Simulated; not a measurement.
Starting geometry of a relaxation of a model of amorphous Ge12Sb12Te30Y3, as a machine-learned potential (CHGNet) left it. It is a model cell: composition and starting density were chosen by hand, and all elements were melted together.

```
CELL_PARAMETERS angstrom
     12.23106     0.00000     0.00000
      0.00000    12.23106     0.00000
      0.00000     0.00000    12.23106
ATOMIC_POSITIONS crystal
  Ge 0.36740 0.61326 0.47758
  Ge 0.96094 0.54684 0.29844
  Ge 0.18457 0.63578 0.17800
  Ge 0.63567 0.25403 0.84586
  Ge 0.84871 0.95795 0.14793
  Ge 0.61192 0.21049 0.55786
  Ge 0.11217 0.98555 0.35063
  Ge 0.78710 0.41408 0.09312
  Ge 0.82617 0.51622 0.61278
  Ge 0.31171 0.14105 0.98685
  Ge 0.65715 0.91846 0.41212
  Ge 0.37212 0.83789 0.07326
  Sb 0.22182 0.31312 0.26370
  Sb 0.92992 0.29156 0.43275
  Sb 0.38609 0.25137 0.54388
  Sb 0.20760 0.39914 0.67359
  Sb 0.37439 0.24983 0.78133
  Sb 0.92634 0.94169 0.66557
  Sb 0.75328 0.05079 0.80386
  Sb 0.91258 0.69396 0.48176
  Sb 0.72043 0.14157 0.12782
  Sb 0.24151 0.89389 0.79184
  Sb 0.35999 0.92190 0.49773
  Sb 0.06848 0.99728 0.12335
  Te 0.89595 0.95950 0.42947
  Te 0.00742 0.21755 0.21900
  Te 0.62459 0.42172 0.67637
  Te 0.35744 0.58178 0.70934
  Te 0.55145 0.98929 0.61146
  Te 0.26867 0.35938 0.96797
  Te 0.00717 0.51356 0.07492
  Te 0.45180 0.83601 0.86635
  Te 0.39309 0.60914 0.09360
  Te 0.57008 0.36372 0.11181
  Te 0.13283 0.78399 0.00915
  Te 0.84314 0.24912 0.94458
  Te 0.54399 0.08634 0.96412
  Te 0.11653 0.45418 0.44817
  Te 0.08046 0.75354 0.67249
  Te 0.41287 0.41805 0.37345
  Te 0.20257 0.08816 0.53790
  Te 0.70716 0.58596 0.95800
  Te 0.77498 0.72754 0.67772
  Te 0.86634 0.18404 0.62813
  Te 0.30062 0.09836 0.21558
  Te 0.76183 0.44001 0.33636
  Te 0.81360 0.87283 0.95236
  Te 0.56424 0.69468 0.43035
  Te 0.85665 0.73750 0.24561
  Te 0.98507 0.45437 0.75705
  Te 0.11552 0.06992 0.88915
  Te 0.55233 0.85908 0.20230
  Te 0.22465 0.77454 0.35791
  Te 0.62809 0.13847 0.34967
  Y  0.48992 0.47147 0.89481
  Y  0.62656 0.61453 0.19594
  Y  0.93809 0.66701 0.87881
```

The numbers are results of PBE-D3(BJ), scalar-relativistic without spin-orbit coupling, PAW (unnamed code default set, large-core Te) (plane waves to 420 eV), not measurements. Sampling: one k-point at (1/4, 1/4, 1/4); Fermi-Dirac width 0.05 eV; collinear spin, started from a total moment of 1 μB (the moments died out). One k-point is coarse where levels lie close to the Fermi energy, as here: forces can move by some tenths of an eV/Å on a denser mesh. The cell may change its volume and shape.

Cut-offs for bonds: Ge-Ge 2.85 Å, Ge-Sb 3.00 Å, Ge-Te 3.08 Å, Ge-Y 3.41 Å, Sb-Sb 3.24 Å, Sb-Te 3.18 Å, Sb-Y 3.62 Å, Te-Te 3.31 Å, Te-Y 3.61 Å, Y-Y 4.18 Å.

### Question
What does the relaxation do?

### Answer
The energy falls by 159 meV/atom in 48 steps, and the largest force component goes from 0.83 to 0.029 eV/Å. Self-consistency was reached. The volume changes by -6.1 %, to 1718.2 Å³ (the energy change holds a step of up to some meV/atom where a fresh plane-wave basis is taken at the new cell). Stress components of up to 0.0 GPa stay. Mean coordination at one set of cut-offs (metal atoms count anions alone where O, N, F or Cl are present): Ge 4.42 to 3.67, Sb 4.08 to 3.42, Te 3.23 to 2.87, Y 7.67 to 7.00.

### Question
Which 6 atoms move most, and how (Å, apart from the cell's own change and a common shift)?

### Answer

```tsv
atom	dx	dy	dz
Sb17	0.72	-2.14	-0.52
Ge6	0.65	0.60	1.30
Ge7	1.02	1.14	-0.31
Te45	1.08	0.79	0.49
Te54	0.07	0.98	1.03
Sb14	-0.74	-0.97	-0.70
```
